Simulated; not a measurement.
Step 2 of the relaxation of Au interstitial in beta tin, charge 0: positions (Å) and forces (eV/Å). Level of theory: PBE, PAW (plane waves to 420 eV). 5×5×3 Γ-centred k-points, no spin polarisation. The relaxation began from host sites. No random moves were made, so the site's symmetry is held. Other starts of this defect can end lower.

```
33
Lattice="5.9431 5.9431 0.0000 -5.9431 5.9431 0.0000 0.0000 0.0000 12.8681" Properties=species:S:1:pos:R:3:forces:R:3 pbc="T T T"
Sn    -0.0715     0.0715     0.0000   -1.1415    1.1415    0.0000
Sn    -2.8749     2.8914     1.7325    1.3858   -1.0650    1.6095
Sn     0.0021     2.9737     0.8070    0.0533    0.0734    0.0517
Sn    -2.9658     5.9532     2.4262    0.0402    0.1286    0.1960
Sn     2.9628     2.9731     1.6087   -0.3801    0.0201    0.0870
Sn     0.0003     5.9429     0.0000    0.0427   -0.0427    0.0000
Sn     2.9693     5.9402     2.4140   -0.0392   -0.1588    0.0458
Sn    -0.1545     8.8142     0.8682   -1.8586   -1.5915    0.9628
Sn    -0.0035     0.0045     3.2175   -0.0504    0.0872    0.0305
Sn    -2.9713     2.9729     4.8288   -0.0133    0.0585    0.0206
Sn     0.0022     2.9712     4.0228    0.0358   -0.0133    0.0445
Sn    -2.9713     5.9428     5.6324   -0.0042    0.0042    0.0361
Sn     2.9712     2.9712     4.8255    0.0202   -0.0285   -0.0108
Sn     0.0032     5.9406     3.2177    0.0582   -0.0465    0.0265
Sn     2.9707     5.9437     5.6297   -0.0034    0.0052   -0.0273
Sn    -0.0003     8.9142     4.0227   -0.0070    0.0089    0.0308
Sn     0.0013    -0.0013     6.4340    0.0272   -0.0272    0.0000
Sn    -2.9729     2.9713     8.0393   -0.0585    0.0133   -0.0206
Sn    -0.0006     2.9724     7.2384   -0.0052    0.0034    0.0273
Sn    -2.9710     5.9434     8.8453   -0.0089    0.0070   -0.0308
Sn     2.9719     2.9719     8.0426    0.0285   -0.0202    0.0108
Sn    -0.0002     5.9433     6.4340   -0.0131    0.0131    0.0000
Sn     2.9719     5.9409     8.8453    0.0133   -0.0358   -0.0445
Sn     0.0003     8.9144     7.2356   -0.0042    0.0042   -0.0361
Sn    -0.0045     0.0035     9.6506   -0.0872    0.0504   -0.0305
Sn    -2.8914     2.8749    11.1356    1.0650   -1.3858   -1.6095
Sn     0.0030     2.9738    10.4541    0.1588    0.0392   -0.0458
Sn    -2.8711     6.0976    11.9999    1.5915    1.8586   -0.9628
Sn     2.9701     2.9804    11.2593   -0.0201    0.3801   -0.0870
Sn     0.0025     5.9400     9.6504    0.0465   -0.0582   -0.0265
Sn     2.9695     5.9411    12.0611   -0.0734   -0.0533   -0.0517
Sn    -0.0100     8.9089    10.4418   -0.1286   -0.0402   -0.1960
Au    -4.1703     4.1703     0.0000   -0.6719    0.6719    0.0000
```

The cell's energy here lies 1.27 eV above the relaxed end, reached after 7 steps.
